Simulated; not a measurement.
## MoTe2: x(Pb) = 0.75, 6 atoms, P3m1

The parent structure is MoTe$_{2}$ in the 2H-MoS2 type structure (space group P6_3/mmc, No. 194; a = 3.542 Å, c = 14.182 Å; layered, stacked along the Cartesian z axis).

The other end (x = 1) is MoPb2 (space group P6_3/mmc, No. 194; a hypothetical phase, not in the database extracts checked; layered, stacked along the Cartesian z axis): 24.60 Å³/atom, gap zero; this end may not be an ambient phase.

It is then changed as follows: a fraction x = 0.75 of the Te sites is given to Pb, ordered in a cell of 6 atoms (starting symmetry P3m1) and fully relaxed.

Calculations: unnamed code, r2SCAN+rVV10, PAW, cutoff 500 eV, no spin-orbit coupling. Γ-centred 16×16×3 mesh, Fermi–Dirac width 0.05 eV, for the changed cell.

The volume per atom shrinks by 0.82 Å³ to 24.86 Å³ and the shortest interatomic distance decreases by 6.1 pm to 266.0 pm. The band gap goes from 0.87 eV to zero and the mixing energy amounts to +0.05 eV/atom (to 0.01 eV only: unlike meshes or grids) (against an end that may be hypothetical).

Final structure:

```xyz
6
Lattice="3.2477 0.0000 0.0000 -1.6239 2.8126 0.0000 0.0000 0.0000 16.3323" Properties=species:S:1:pos:R:3 pbc="T T T"
Mo     1.6239     0.9375     3.8853
Mo     0.0000     1.8751    12.2655
Pb     1.6239     0.9375    14.6074
Pb     0.0000     1.8751     6.3219
Te     0.0000     1.8751     1.9991
Pb     1.6239     0.9375     9.9176
```

Cost of the whole job for the changed cell (relaxation, final SCF and bands): roughly 17 core-minutes.

These are small ordered cells, not random alloys; other orderings at the same x differ. With Te present, leaving out spin-orbit coupling can change the band edges. No phonon test of stability was made. All final runs are without spin polarisation. MoPb2 changed shape markedly on relaxing but kept the parent's space group and layer stacking. Mo2Pb3Te and MoPb2 have a high density of states at the Fermi level and may be magnetic at this level. At x(Pb) = 0.75 the cell also changed shape markedly (shorter a, longer c), but it kept the layered stacking with Mo in trigonal prisms.
